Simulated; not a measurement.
# monoclinic HfO2 (0 0 1) on alpha cristobalite (0 0 1), 2 La on Hf sites and one O taken out at each interface (film strained to the substrate, faces as cut)

A periodic stack without vacuum, monoclinic HfO2 (0 0 1) on alpha cristobalite (0 0 1), 2 La on Hf sites and one O taken out at each interface (film strained to the substrate, faces as cut): substrate slab Si8O16, film La4Hf8O22, surface cells [[0, 1], [-1, 0]] and [[0, 1], [-1, 0]], film strained by -2.5 and -1.5 %, faces O/O and Hf/Hf as cut (like faces can put a slab off its formula).

The start was prepared with a machine-learned potential, and the result is one local minimum, with the in-plane cell held and forces under 0.04 eV/Å; the film can end far from its bulk form.

All values below come from PBE (plane waves to 420 eV, PAW). Spin–orbit coupling is left out; the runs are not spin-polarised; PBE gaps are too small against experiment. Its k-point mesh 5×5×1, Fermi–Dirac width 0.05 eV.

| Item | Result |
|---|---|
| interface area | 25.8 Å² |
| period | 34.26 Å |
| gaps between the outermost planes at the two interfaces | 0.54 and 2.75 Å |
| La–Si contacts across the interfaces within 1.22 times the sum of covalent radii | 4, mean 3.66 Å |
| La–O contacts across the interfaces within 1.22 times the sum of covalent radii | 3, mean 2.67 Å |
| O–Si contacts across the interfaces within 1.22 times the sum of covalent radii | 1, mean 1.62 Å |

```
CELL_PARAMETERS angstrom
      5.07289     0.00265    -0.32518
      0.00335     5.08223     0.09206
     -0.91644     0.62932    34.41110
ATOMIC_POSITIONS crystal
  Si 0.26210 0.27395 0.17693
  Si 0.81316 0.84766 0.07451
  Si 0.72570 0.34472 0.12385
  Si 0.32663 0.75731 0.23031
  O  0.38003 0.49117 0.20682
  O  0.45876 0.24886 0.14210
  O  0.67696 0.64055 0.10333
  O  0.97219 0.36582 0.15665
  O  0.95481 0.77687 0.03889
  O  0.22812 0.98838 0.19796
  O  0.59952 0.85127 0.25336
  O  0.79079 0.13987 0.09029
  Si 0.41512 0.23614 0.39070
  Si 0.85570 0.77422 0.28396
  Si 0.88483 0.26500 0.33745
  Si 0.46694 0.73905 0.44519
  O  0.51741 0.46738 0.41981
  O  0.65460 0.16576 0.36401
  O  0.77869 0.52428 0.31101
  O  0.15729 0.34481 0.36231
  O  0.09866 0.69237 0.25885
  O  0.31288 0.97196 0.41331
  O  0.73566 0.87789 0.46015
  O  0.94495 0.02979 0.30830
  La 0.19503 0.64774 0.55252
  La 0.05451 0.18622 0.47815
  Hf 0.67303 0.17258 0.57011
  Hf 0.76398 0.65632 0.63517
  O  0.84720 0.82516 0.57595
  O  0.49106 0.95564 0.61775
  O  0.25666 0.65628 0.47590
  O  0.46801 0.44149 0.60003
  O  0.96973 0.35968 0.60781
  O  0.83920 0.35802 0.52420
  O  0.33648 0.10370 0.53333
  Hf 0.23880 0.72122 0.71329
  Hf 0.27975 0.21491 0.64725
  Hf 0.74553 0.28041 0.72657
  Hf 0.88088 0.78971 0.79282
  O  0.00640 0.97023 0.74020
  O  0.62073 0.10564 0.78107
  O  0.47422 0.03791 0.69940
  O  0.03998 0.90044 0.65917
  O  0.55071 0.58167 0.75216
  O  0.06454 0.48782 0.76266
  O  0.00523 0.42338 0.68525
  O  0.50803 0.51613 0.67547
  Hf 0.41139 0.82484 0.86992
  Hf 0.36174 0.34651 0.80461
  La 0.92576 0.31451 0.88429
  La 0.95198 0.79780 0.95859
  O  0.94367 0.24317 0.95090
  O  0.48551 0.21333 0.86728
  O  0.11246 0.05521 0.82404
  O  0.78542 0.78526 0.89664
  O  0.29707 0.75038 0.92315
  O  0.12945 0.58196 0.83835
  O  0.61438 0.63153 0.82773
```
